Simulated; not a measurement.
Cell and atoms of amorphous silicon oxynitride (Si24O45N2): The frame is taken from the quench, at a set temperature of 300 K (mean kinetic temperature of the stretch 325 K), run with the CHGNet potential and a short-range wall. O and N atoms were pushed apart under 1.9 Å during the dynamics, to hinder bonds among them. The volume is set by the preparation, not predicted. It is a model cell: composition and starting density were chosen by hand, and all elements were melted together. The stretch lasted under a few ps.

```yaml
crystal:
  lattice:
    - [10.23401, 0.00000, 0.00000]
    - [0.00000, 10.23401, 0.00000]
    - [0.00000, 0.00000, 10.23401]
  atoms:
    - { symbol: Si, position: [0.75716, 0.80437, 0.70293] }
    - { symbol: Si, position: [0.28130, 0.71546, 0.92307] }
    - { symbol: Si, position: [0.46610, 0.52478, 0.96254] }
    - { symbol: Si, position: [0.13737, 0.03649, 0.56923] }
    - { symbol: Si, position: [0.86871, 0.55739, 0.77726] }
    - { symbol: Si, position: [0.91878, 0.34699, 0.00482] }
    - { symbol: Si, position: [0.80248, 0.05095, 0.90668] }
    - { symbol: Si, position: [0.29885, 0.82818, 0.64567] }
    - { symbol: Si, position: [0.11522, 0.43450, 0.68693] }
    - { symbol: Si, position: [0.43117, 0.77088, 0.37040] }
    - { symbol: Si, position: [0.33147, 0.92510, 0.12737] }
    - { symbol: Si, position: [0.51676, 0.10669, 0.00347] }
    - { symbol: Si, position: [0.86983, 0.96335, 0.17845] }
    - { symbol: Si, position: [0.19349, 0.45118, 0.97848] }
    - { symbol: Si, position: [0.12358, 0.07392, 0.26851] }
    - { symbol: Si, position: [0.63741, 0.36595, 0.13863] }
    - { symbol: Si, position: [0.39218, 0.11201, 0.73005] }
    - { symbol: Si, position: [0.59063, 0.56945, 0.68147] }
    - { symbol: Si, position: [0.37745, 0.38979, 0.56374] }
    - { symbol: Si, position: [0.70127, 0.07805, 0.64940] }
    - { symbol: Si, position: [0.91695, 0.22941, 0.57009] }
    - { symbol: Si, position: [0.88376, 0.22384, 0.27054] }
    - { symbol: Si, position: [0.50332, 0.47869, 0.38181] }
    - { symbol: Si, position: [0.71751, 0.88822, 0.41790] }
    - { symbol: O, position: [0.04014, 0.21022, 0.24596] }
    - { symbol: O, position: [0.61906, 0.72275, 0.71680] }
    - { symbol: O, position: [0.15732, 0.87956, 0.59305] }
    - { symbol: O, position: [0.38401, 0.37612, 0.40487] }
    - { symbol: O, position: [0.85380, 0.71397, 0.79885] }
    - { symbol: O, position: [0.55925, 0.23558, 0.10995] }
    - { symbol: O, position: [0.81915, 0.34484, 0.14067] }
    - { symbol: O, position: [0.56309, 0.85506, 0.38814] }
    - { symbol: O, position: [0.24665, 0.05604, 0.16563] }
    - { symbol: O, position: [0.01553, 0.55855, 0.70383] }
    - { symbol: O, position: [0.16493, 0.38442, 0.83057] }
    - { symbol: O, position: [0.22892, 0.11143, 0.67895] }
    - { symbol: O, position: [0.01820, 0.96387, 0.22957] }
    - { symbol: O, position: [0.79178, 0.86321, 0.27535] }
    - { symbol: O, position: [0.41421, 0.13718, 0.88877] }
    - { symbol: O, position: [0.65818, 0.08823, 0.94052] }
    - { symbol: O, position: [0.35907, 0.76860, 0.51037] }
    - { symbol: O, position: [0.80223, 0.10451, 0.20842] }
    - { symbol: O, position: [0.87139, 0.45726, 0.90293] }
    - { symbol: O, position: [0.78756, 0.21560, 0.65330] }
    - { symbol: O, position: [0.23773, 0.46777, 0.59071] }
    - { symbol: O, position: [0.79066, 0.79750, 0.53914] }
    - { symbol: O, position: [0.34916, 0.42475, 0.01368] }
    - { symbol: O, position: [0.71307, 0.03453, 0.49283] }
    - { symbol: O, position: [0.02695, 0.32937, 0.61162] }
    - { symbol: O, position: [0.34569, 0.82791, 0.25151] }
    - { symbol: O, position: [0.86759, 0.95071, 0.01731] }
    - { symbol: O, position: [0.39547, 0.27798, 0.67008] }
    - { symbol: O, position: [0.24925, 0.85711, 0.99709] }
    - { symbol: O, position: [0.50101, 0.50893, 0.80598] }
    - { symbol: O, position: [0.06164, 0.39608, 0.07017] }
    - { symbol: O, position: [0.18232, 0.06643, 0.41676] }
    - { symbol: O, position: [0.47464, 0.62201, 0.31669] }
    - { symbol: O, position: [0.98997, 0.08945, 0.57194] }
    - { symbol: O, position: [0.61277, 0.40151, 0.29045] }
    - { symbol: O, position: [0.74418, 0.50876, 0.68575] }
    - { symbol: O, position: [0.89500, 0.19913, 0.94454] }
    - { symbol: O, position: [0.29757, 0.72116, 0.76075] }
    - { symbol: O, position: [0.55014, 0.10854, 0.67816] }
    - { symbol: O, position: [0.87297, 0.26813, 0.41804] }
    - { symbol: O, position: [0.17869, 0.60725, 0.97910] }
    - { symbol: O, position: [0.39017, 0.93900, 0.70519] }
    - { symbol: O, position: [0.60357, 0.48503, 0.03778] }
    - { symbol: O, position: [0.42271, 0.67710, 0.98883] }
    - { symbol: O, position: [0.47830, 0.97945, 0.09320] }
    - { symbol: N, position: [0.77334, 0.96617, 0.75606] }
    - { symbol: N, position: [0.51990, 0.49697, 0.55218] }
```

Calculation: PBE, scalar-relativistic without spin-orbit coupling (plane waves to 420 eV, PAW). Sampling: the zone centre alone; Fermi-Dirac width 0.02 eV; no spin polarisation.

Problem. What static pressure (without the ions' kinetic part) does the frame have on this sampling and cutoff?

Solution. -1.71 GPa

Problem. Which atoms bear the largest forces, and how large is the r.m.s. force component?

Solution. O62 (2.90 eV/Å along [-0.43, -0.48, 0.77]), Si14 (2.78 eV/Å along [-0.63, -0.70, -0.34]), Si17 (2.50 eV/Å along [0.00, 0.00, -1.00]), O30 (2.48 eV/Å along [-0.40, -0.71, -0.58]), Si2 (2.38 eV/Å along [0.15, 0.99, -0.07]), Si18 (2.36 eV/Å along [0.32, -0.76, 0.56]), Si20 (2.31 eV/Å along [-0.81, 0.28, -0.51]), Si7 (2.26 eV/Å along [0.93, -0.10, 0.35]). The r.m.s. component is 0.83 eV/Å.
